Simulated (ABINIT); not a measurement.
## A self-consistent single point of PbI₂ (P-3m1, 3 atoms in the cell) with ABINIT

Computed with LDA (PW92), PAW (JTH v2.0 LDA PAW) (plane waves; ABINIT).

This input was run:

```
# PbI2, JTH v2.0 LDA PAW
pp_dirpath "./"
pseudos "Pb.LDA_PW-JTH.xml, I.LDA_PW-JTH.xml"
acell 3*1.0 Angstrom
rprim
         4.6602007386   -0.0000001893    0.0000000000
        -2.3301002053    4.0358523210    0.0000000000
         0.0000000000    0.0000000000    7.3317770000
natom 3
ntypat 2
znucl 82 53
typat 1 2 2
xred
         0.0000000000    0.0000000000    0.0000000000
         0.6666666667    0.3333333333    0.7409500000
         0.3333333333    0.6666666667    0.2590500000
ecut 20
pawecutdg 40
pawxcdev 0
occopt 3
tsmear 0.02 eV
nband 19
kptopt 1
ngkpt 6 6 3
nshiftk 1
shiftk 0 0 0
nstep 80
tolvrs 1.0e-10
prtwf 0
prtden 0
prtvol 1
enunit 1
```

Log, with long lists cut:

```
 Symmetries : space group P-3 m 1 (#164); Bravais hP (primitive hexag.)

 -outvars: echo values of preprocessed input variables --------
            acell      1.8897261329E+00  1.8897261329E+00  1.8897261329E+00 Bohr
             ecut      2.00000000E+01 Hartree
           enunit           1
              ixc       -1012
         kptrlatt        6    0    0      0    6    0      0    0    3
          kptrlen      4.15651518E+01
            natom           3
            nband          19
            ngfft          36      36      60
          ngfftdg          54      54      80
             nkpt          17
            nstep          80
             nsym          12
           ntypat           2
           occopt           3
        pawecutdg      4.00000000E+01 Hartree
         pawxcdev           0
            rprim      4.6602007386E+00 -1.8930000000E-07  0.0000000000E+00
                      -2.3301002053E+00  4.0358523210E+00  0.0000000000E+00
                       0.0000000000E+00  0.0000000000E+00  7.3317770000E+00
          spgroup         164
           tolvrs      1.00000000E-10
           tsmear      7.34986508E-04 Hartree
            typat      1  2  2
           useylm           1
             xred      0.0000000000E+00  0.0000000000E+00  0.0000000000E+00
                       6.6666666667E-01  3.3333333333E-01  7.4095000000E-01
                       3.3333333333E-01  6.6666666667E-01  2.5905000000E-01
            znucl       82.00000   53.00000

== DATASET  1 ==================================================================

 Real(R)+Recip(G) space primitive vectors, cartesian coordinates (Bohr,Bohr^-1):
 R(1)=  8.8065031 -0.0000004  0.0000000  G(1)=  0.1135525  0.0655595  0.0000000
 R(2)= -4.4032513  7.6266556  0.0000000  G(2)=  0.0000000  0.1311191  0.0000000
 R(3)=  0.0000000  0.0000000 13.8550506  G(3)=  0.0000000  0.0000000  0.0721758
 Unit cell volume ucvol=  9.3056290E+02 bohr^3
 Angles (23,13,12)=  9.00000000E+01  9.00000000E+01  1.20000000E+02 degrees

 Coarse grid specifications (used for wave-functions):

 getcut: wavevector=  0.0000  0.0000  0.0000  ngfft=  36  36  60
         ecut(hartree)=     20.000   => boxcut(ratio)=   2.03057

 Fine grid specifications (used for densities):

 getcut: wavevector=  0.0000  0.0000  0.0000  ngfft=  54  54  80
         ecut(hartree)=     40.000   => boxcut(ratio)=   2.02809

   5.20813654E+03                                ecore*ucvol(ha*bohr**3)

_setup2: Arith. and geom. avg. npw (full set) are    3975.546    3975.530

--- !BeginCycle
solver: {iscf: 17, nstep: 80, nline: 4, wfoptalg: 10, }
tolerances: {tolvrs: 1.00E-10, }
...

     iter   Etot(hartree)      deltaE(h)  residm     nres2
 ETOT  1  -84.057056236812    -8.406E+01 1.672E+00 3.765E+00
 ETOT  2  -85.038853689219    -9.818E-01 6.589E-02 2.664E+00
 ETOT  3  -85.023559696548     1.529E-02 3.315E-02 6.156E-01
 ETOT  4  -85.021020953418     2.539E-03 1.329E-02 1.575E-01
 ETOT  5  -85.020553705920     4.672E-04 4.136E-03 2.974E-02
 ETOT  6  -85.020398723542     1.550E-04 2.385E-03 5.450E-04
   [... 4 lines left out ...]
 ETOT 11  -85.020415367347     2.934E-09 1.306E-05 1.047E-07
 ETOT 12  -85.020415367240     1.067E-10 2.997E-05 2.205E-08
 ETOT 13  -85.020415367361    -1.206E-10 4.840E-06 3.969E-09
 ETOT 14  -85.020415367394    -3.303E-11 8.612E-06 9.838E-10
 ETOT 15  -85.020415367390     4.363E-12 9.808E-07 7.887E-11

 At SCF step   15       nres2   =  7.89E-11 < tolvrs=  1.00E-10 =>converged.

 Cartesian components of stress tensor (hartree/bohr^3)
  sigma(1 1)=  9.16888808E-05  sigma(3 2)=  0.00000000E+00
  sigma(2 2)=  9.16888809E-05  sigma(3 1)=  0.00000000E+00
  sigma(3 3)=  9.24734989E-05  sigma(2 1)= -9.28825146E-14

 ----iterations are completed or convergence reached----

 reduced coordinates (array xred) for    3 atoms
       0.000000000000      0.000000000000      0.000000000000
       0.666666666667      0.333333333333      0.740950000000
       0.333333333333      0.666666666667      0.259050000000
 cartesian forces (eV/Angstrom) at end:
    1      0.00000000000000     0.00000000000000    -0.00000000000000
    2      0.00000000000000     0.00000000000000     0.38872250867279
    3     -0.00000000000000    -0.00000000000000    -0.38872250867279
 frms,max,avg= 1.8324555E-01 3.8872251E-01   0.000E+00  0.000E+00  0.000E+00 e/A
 length scales=  1.889726132886  1.889726132886  1.889726132886 bohr
              =  1.000000000000  1.000000000000  1.000000000000 angstroms
 Fermi (or HOMO) energy (eV) =  -2.54464   Average Vxc (eV)=  -7.95178
 Eigenvalues (   eV  ) for nkpt=  17  k points:
 kpt#   1, nband= 19, wtk=  0.00926, kpt=  0.0000  0.0000  0.0000 (reduced coord)
 -19.05118  -19.05118  -19.04202  -19.03618  -19.03618  -14.93558  -14.37191   -9.98106
  -4.07748   -3.87585   -3.87585   -3.74800   -3.74800   -3.68716   -0.70837    0.17805
   0.17805    2.86012    4.38395
 prteigrs : prtvol=0 or 1, do not print more k-points.

--- !EnergyTerms
comment             : Components of total free energy in Hartree
kinetic             :  1.18483690790126E+01
hartree             :  3.21166765135960E+01
xc                  : -1.09721150374669E+01
Ewald energy        : -5.35067642493896E+01
psp_core            :  5.59675926687982E+00
local_psp           : -8.99552999844128E+01
spherical_terms     :  1.98519585097456E+01
internal            : -8.50204159020353E+01
'-kT*entropy'       :  8.78075046472932E-16
total_energy        : -8.50204159020353E+01
total_energy_eV     : -2.31352317304713E+03
...

-Cartesian components of stress tensor (GPa)         [Pressure= -2.7053E+00 GPa]
- sigma(1 1)=  2.69757955E+00  sigma(3 2)=  0.00000000E+00
- sigma(2 2)=  2.69757955E+00  sigma(3 1)=  0.00000000E+00
- sigma(3 3)=  2.72066381E+00  sigma(2 1)= -2.73269747E-09

 Calculation completed.
```

The run converged in 15 iterations.

The starting cell comes from a database of computed structures (which also holds hypothetical and non-ambient phases and stackings), without a prior relaxation at this level. Its lattice was rescaled by a random factor within 2.5 % of one.

Cost on one core of a shared machine: roughly 2 min.
